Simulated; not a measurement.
## (BaO)n/(AgBr)m (001) superlattices, rock salt type

Atoms and period relaxed at a fixed in-plane lattice; gaps on the mesh and listed points. Layers start in the type named, stable or not. In (2), (3) and (4), the AgBr layers next to BaO buckle strongly on relaxing: Ag moves towards O and away from the next AgBr layer.

These are PBE (plane waves to 420 eV, PAW) values and carry that method's errors. Scalar-relativistic, without spin–orbit coupling; PBE gaps are too small against experiment.

| n/m | in-plane lattice | period (Å) | PBE gap (eV) |
|---|---|---|---|
| (1) 6/6 | AgBr | 34.32 | … |
| (2) 1/13 | BaO | 44.30 | 0.02 |
| (3) 2/2 | BaO | 12.76 | 1.59 |
| (4) 3/5 | BaO | 24.89 | 0.15 |
| (5) 6/6 | BaO | 36.46 | 0.41 |
| (6) 7/1 | BaO | 23.47 | 0.28 |

### Question
What belongs in the gaps?

### Answer

- (1) 6/6, PBE gap (eV): 0.48
